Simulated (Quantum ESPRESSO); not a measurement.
## A series of runs on C (P6_3/mmc, 4 atoms in the cell)

```yaml
crystal:
  lattice:
    - [2.46729, 0.00000, 0.00000]
    - [-1.23365, 2.13674, 0.00000]
    - [0.00000, 0.00000, 7.80307]
  atoms:
    - { symbol: C, position: [0.00000, 0.00000, 0.25000] }
    - { symbol: C, position: [0.00000, 0.00000, 0.75000] }
    - { symbol: C, position: [0.33333, 0.66667, 0.25000] }
    - { symbol: C, position: [0.66667, 0.33333, 0.75000] }
```

Base run A: PBE, PSlibrary PAW (PBE) pseudopotentials (Quantum ESPRESSO), self-consistent single point.

Its settings: ecutwfc = 45 Ry; ecutrho = 360 Ry; occupations = smearing; smearing = cold; degauss = 0.0147 Ry; potentials = {C: C.pbe-n-kjpaw_psl.1.0.0.UPF}; K_POINTS = automatic 10 10 3 0 0 0; conv_thr = 1e-10 Ry; mixing_beta = 0.3.

The starting cell comes from a database of computed structures (which also holds hypothetical and non-ambient phases and stackings), without a prior relaxation at this level.

Runs:
- B: ecutrho: 360 Ry → 405 Ry; pseudopotentials: {C: C.pbe-n-kjpaw_psl.1.0.0.UPF} → {C: C.pz-n-kjpaw_psl.1.0.0.UPF} [LDA (PZ)]
- C: input_dft: default → pbesol [PBEsol]
- D: input_dft: default → rpbe [RPBE]
- E: input_dft: default → revpbe [revPBE]
- F: input_dft: default → blyp [BLYP]
- G: input_dft: default → wc [Wu-Cohen GGA]
- H: input_dft: default → pw91 [PW91]
- I: input_dft: default → vdw-df2 [vdW-DF2]
- J: input_dft: default → vdw-df-cx [vdW-DF-cx]
- K: input_dft: default → rvv10 [rVV10]

```tsv
run	pressure (GPa)
A	-0.06
B	-6.36
C	[?]
D	3.17
E	[?]
F	2.28
G	-2.76
H	-0.71
I	1.59
J	-0.91
K	-0.32
```

Question: What belongs in the gaps?

Answer: 
- C, pressure (GPa): -2.23
- E, pressure (GPa): 2.43
